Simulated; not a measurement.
Given:

End structure of a constructed model of the (111) surface of fcc Rh, a pseudomorphic layer of Co in the host's stacking (bottom of the slab: a bare face, its two planes held):

```xyz
7
Lattice="2.7082 0.0000 0.0000 -1.3541 2.3454 0.0000 0.0000 0.0000 29.5000" Properties=species:S:1:pos:R:3 pbc="T T T"
Rh     0.0000     1.5636     8.0605
Rh     1.3541     0.7818    10.2717
Rh     0.0000     0.0000    12.4614
Rh     0.0000     1.5636    14.6810
Rh     1.3541     0.7818    16.8868
Rh     0.0000     0.0000    19.1403
Co     0.0000     1.5636    21.1454
```

Slab: 7 atoms, 13.4 Å thick at the start with caps and adatoms (thin: gaps and levels are the slab's own); k 16x16x1, smearing 0.1 eV, dipole-corrected; 2 atoms held, the rest relaxed; start symmetry kept, larger cells not searched; spin-polarised, ending with about 2.2 μB a cell; orders that need a larger cell were not tried, no spin-orbit, no U. In PBE it is, or lies within 0.01 eV a 1x1 cell of, the lowest of the 2 structures of its composition computed so far; subsurface sites and larger cells were not tried.

Estimate the work function of the top face that PBE returns for this input.

4.71 eV
